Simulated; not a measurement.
```
CELL_PARAMETERS angstrom
      0.00266     6.02587     6.02587
      6.04407    -0.00732     6.03585
      6.04407     6.03585    -0.00732
ATOMIC_POSITIONS crystal
  In 0.01008 0.98986 0.98986
  Ga 0.99092 0.00842 0.50922
  Ga 0.99092 0.50922 0.00842
  Ga 0.99534 0.49675 0.49675
  Ga 0.50924 0.99093 0.99093
  Ga 0.49723 0.99488 0.51150
  Ga 0.49723 0.51150 0.99488
  In 0.51258 0.49616 0.49616
  Sb 0.12792 0.12985 0.12985
  As 0.12907 0.13054 0.61086
  As 0.12907 0.61086 0.13054
  Sb 0.11193 0.62994 0.62994
  Sb 0.61277 0.12912 0.12912
  As 0.62851 0.11196 0.63011
  As 0.62851 0.63011 0.11196
  As 0.62868 0.62992 0.62992
```

The mixing enthalpy is taken against the end members in the zinc blende type, relaxed in the same cell and mesh.

Methods: PBE (plane waves to 420 eV, PAW); HSE06 (plane waves to 420 eV, PAW). Geometries and values that name no level are of the first. Scalar-relativistic, without spin–orbit coupling; with elements this heavy it can move edges by tenths of an eV. Its k-point mesh 4×4×4, Fermi–Dirac width 0.01 eV. HSE06 ran on meshes of its own (3×3×3); its edges and gaps are taken over the mesh and over extra points off it, mostly where PBE has its edges.

Q: Give the composition and order of this alloy cell, and its volume, bond lengths, mixing enthalpy and gap.

A: A 16-atom cell of (Ga,In)(As,Sb) started in the zinc blende structure, site fractions Ga 0.750, In 0.250, As 0.625, Sb 0.375, short-range order -0.33 among the nearest Ga/In sites and -0.24 among the nearest As/Sb sites (0 is random, a negative value favours unlike neighbours), space group Cm at the end.
| Quantity | Value |
|---|---|
| volume per atom | 27.51 Å³ |
| As–Ga bonds (within 1.22 times the sum of covalent radii) | 2.544 Å on average, from 2.518 to 2.569 (15) |
| Ga–Sb bonds (within 1.22 times the sum of covalent radii) | 2.656 Å on average, from 2.642 to 2.670 (9) |
| As–In bonds (within 1.22 times the sum of covalent radii) | 2.667 Å on average, from 2.647 to 2.682 (5) |
| In–Sb bonds (within 1.22 times the sum of covalent radii) | 2.777 Å on average, from 2.768 to 2.789 (3) |
| mixing enthalpy per site of the first mixed sublattice | 87 meV |
| departure of the mean lattice parameter from Vegard's line | under 0.15 %, inside the noise of the relaxations |
| PBE gap over the mesh and listed points off it | 0.12 eV (PBE puts the s-like conduction level below the p-like valence top in InAs and InSb; here too this may be a splitting of p-like levels, not the usual s–p gap, so it can't be set against HSE06's) |
| HSE06 gap (3×3×3 mesh) | 0.09 eV |
